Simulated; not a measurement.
Functionals compared on F on the 1x1 (110) surface of 3C silicon carbide (cut with top plane C + Si), one in a 2x2 cell, started at the site 'hollow C-C-Si-Si', in the program (plane waves, PAW). The structure was relaxed with PBE; the other rows are single points on it, each with its references at the same level. Cutoff 420 eV (500 eV for r2SCAN).

Slab: 49 atoms, 7.7 Å thick at the start under the adsorbate (thin: gaps and levels are the slab's own); k 3x3x1, smearing 0.01 eV, dipole-corrected; 24 atoms held, the rest relaxed; symmetry of the start imposed; spin-polarised, ending with about 1.0 μB a cell; orders that need a larger cell were not tried, no spin-orbit, no U, no dispersion correction. At the end it is bonded to Si. In PBE it is, or lies within 0.03 eV of, the lowest of the starts that converged. These notes are the PBE run's. RPBE: The program's check for a lower electronic state was not made. r2SCAN: The program's check for a lower electronic state was not made. Adsorption energies are against ½ F2(g). A negative adsorption energy means that the adsorbate is more stable on the surface than in its reference.

```csv
functional,adsorption energy (eV),magnetic moment of the cell (μB),rough cost of the single point
PBE,-4.14,1.00,–
RPBE,-4.01,1.00,about 5 core-minutes (a rough figure)
r2SCAN,-4.51,1.00,very roughly 8 core-minutes
```

The program is a quantum-chemistry and plane-wave code.
